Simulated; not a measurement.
Start of a relaxation of cubic SrTiO3 (1 1 0) on silicon (1 1 0) (film strained to the substrate, started from cuts of the bulks and a machine-learned relaxation; slabs Si16 and Sr3Ti3O11, which can lie off the formulas), prepared with a machine-learned potential:

```xyz
33
Lattice="3.8679 0.0000 -0.0195 3.8679 5.4700 0.0050 -1.7405 -0.3416 24.9835" Properties=species:S:1:pos:R:3 pbc="T T T"
Si     2.9568     2.8936     2.6996
Si     4.9027     4.2278     2.6887
Si     1.1219     0.1487     0.7678
Si     2.9145     1.6008     0.7088
Si     2.9393     2.8416     6.5370
Si     4.8737     4.2090     6.5335
Si     1.0087     0.1227     4.6040
Si     2.9438     1.4866     4.5987
Si     2.9913     2.8191    10.4028
Si     4.9260     4.1857    10.4026
Si     1.0201     0.0938     8.4654
Si     2.9545     1.4623     8.4592
Si     3.2293     2.7694    14.2421
Si     5.0016     4.2299    14.2944
Si     1.1082     0.0935    12.3174
Si     3.0512     1.4216    12.3025
Sr     2.3940     0.7013    17.1448
Ti     4.3189     3.4388    17.1699
O      0.0291     2.1312    15.6821
O      4.5258     4.9147    15.7617
O      2.3158     3.4542    17.3113
Sr     2.3710     3.4351    20.0157
Ti     0.4337     0.6939    19.9834
O      4.2412     4.7778    18.6023
O      0.4254     2.0214    18.5335
O      2.3496     0.6951    19.9738
Sr     2.4361     0.6916    22.6639
Ti     4.3800     3.4087    22.8776
O      0.3842     2.0843    21.3730
O      4.3109     4.8329    21.4387
O      2.3331     3.4123    22.6700
O      3.9076     4.6827    24.3059
O      0.7125     1.9400    24.2106
```

These are PBE (plane waves to 420 eV, PAW) values and carry that method's errors. Spin–orbit coupling is left out; the runs are not spin-polarised. Its k-point mesh 7×4×1, Fermi–Dirac width 0.05 eV.

Held fixed: cell quantities a, b, gamma; free forces relaxed under 0.04 eV/Å.

### Question
What does it relax into, and how much energy is released?

### Answer
The energy falls by 0.279 eV, and the end has space group P1.

```xyz
33
Lattice="3.8679 0.0000 -0.0235 3.8680 5.4699 0.0195 -1.7670 -0.2562 24.8326" Properties=species:S:1:pos:R:3 pbc="T T T"
Si     3.0755     2.9710     2.6589
Si     4.9894     4.3080     2.6613
Si     1.1835     0.2102     0.7334
Si     2.9908     1.6268     0.7304
Si     3.0892     2.9267     6.4969
Si     5.0227     4.2923     6.4982
Si     1.1439     0.2129     4.5623
Si     3.0766     1.5669     4.5584
Si     3.1133     2.9025    10.3552
Si     5.0459     4.2550    10.3580
Si     1.1666     0.1765     8.4222
Si     3.1002     1.5419     8.4179
Si     3.1856     2.8650    14.1531
Si     5.0246     4.2255    14.1589
Si     1.1995     0.1631    12.2566
Si     3.1154     1.4929    12.2483
Sr     2.2368     0.7401    17.0528
Ti     4.1642     3.4746    17.1174
O     -0.1549     2.1824    15.6308
O      4.5305     4.8566    15.6492
O      2.2027     3.4751    17.2722
Sr     2.2311     3.4484    19.9077
Ti     0.2985     0.7124    19.8718
O      4.1049     4.8477    18.4686
O      0.3225     2.0495    18.4421
O      2.2262     0.7164    19.8586
Sr     2.2484     0.6948    22.5023
Ti     4.1833     3.4261    22.7278
O      0.2648     2.0588    21.2987
O      4.2049     4.8301    21.3087
O      2.2404     3.4285    22.5174
O      3.7739     4.7558    24.1258
O      0.7230     2.0580    24.1154
```
